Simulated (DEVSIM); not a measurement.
abrupt In0.49Ga0.51P p-n junction

System: abrupt In0.49Ga0.51P p-n junction, at 350 K.

```csv
layer (left to right),material,thickness (μm),Nd (cm⁻³),Na (cm⁻³),τn (s),τp (s)
1,In0.49Ga0.51P,0.140,-,4.1e16,2.7e-9,2.7e-9
2,In0.49Ga0.51P,0.130,6.3e15,-,2.7e-9,2.7e-9
```

Left contact: ohmic. Right contact: ohmic. Voltage is applied to the left contact. Recombination: SRH at mid-gap. Mobility is constant in doping.

The device is made up for the run: typed textbook-type constants, with dimensions and the other settings drawn at random. Values at 300 K; Nc and Nv go as T^1.5, mobilities as T to minus their exponent, the gap by Varshni's rule with the affinity fixed.

```csv
parameter,In0.49Ga0.51P
gap (eV),1.89
affinity (eV),4
permittivity,11.8
Nc (cm⁻³),9e17
Nv (cm⁻³),1.3e19
μn (cm²/Vs),1500
μp (cm²/Vs),80
T exponent of μn,1.66
T exponent of μp,2
Varshni α (eV/K),0.0005
Varshni β (K),250
```

Simulated with DEVSIM: 1D drift-diffusion, Boltzmann statistics, complete ionisation; no tunnelling, impact ionisation, image-force lowering or self-heating.

| Item | Value |
|---|---|
| Potential step across the device at zero bias | 1.532 V |
| Largest field in the device at zero bias | 81000 V/cm |
| Dark forward voltage at 1 A/cm² | 1.260 V |
| Dark forward voltage at 100 A/cm² | 1.418 V |

Dark forward current:

```
V (V)  J (A/cm²)
-----  ---------
0.05     8.0e-12
0.10     2.5e-11
0.15     6.6e-11
0.20     1.6e-10
0.25     3.8e-10
0.35      2.2e-9
0.40      5.2e-9
0.45      1.2e-8
0.50      2.9e-8
0.55      7.0e-8
0.60      1.7e-7
0.65      4.1e-7
0.70      9.9e-7
0.75      2.4e-6
0.85      1.6e-5
0.90      4.7e-5
0.95     0.00015
1.00     0.00051
1.05      0.0020
1.10      0.0083
1.15       0.036
1.20        0.16
1.25        0.73
1.35          14
1.40          60
1.45         240
1.50         860
1.55        2500
```
